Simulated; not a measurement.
Start of a relaxation of bismuthene on bismuthene (facing atoms over hollows or bridges; bismuthene a predicted or substrate-bound sheet, here free):

```
CELL_PARAMETERS angstrom
      4.27875     0.00000     0.00000
     -2.13938     3.70551     0.00000
      0.00000     0.00000    24.83000
ATOMIC_POSITIONS crystal
  Bi 0.33333 0.66667 0.36246
  Bi 0.66667 0.33333 0.43254
  Bi 0.00000 0.00000 0.56746
  Bi 0.66667 0.33333 0.63754
```

Method: PBE+D3(BJ) (plane waves to 420 eV, PAW). Scalar-relativistic, without spin–orbit coupling. Its k-point mesh 9×9×1, Fermi–Dirac width 0.01 eV. A dipole correction is on.

Held fixed: the whole cell; free forces relaxed under 0.012 eV/Å.

Task: What does it relax into, and how much energy is released?

Result: The energy falls by 0.087 eV, and the end has space group P3m1, which the start had and the run cannot lower; the largest move of an atom within the cell is 0.307 Å (Bi3).

```
CELL_PARAMETERS angstrom
      4.27875     0.00000     0.00000
     -2.13938     3.70551     0.00000
      0.00000     0.00000    24.83000
ATOMIC_POSITIONS crystal
  Bi 0.33333 0.66667 0.37421
  Bi 0.66667 0.33333 0.44481
  Bi 0.00000 0.00000 0.55510
  Bi 0.66667 0.33333 0.62587
```
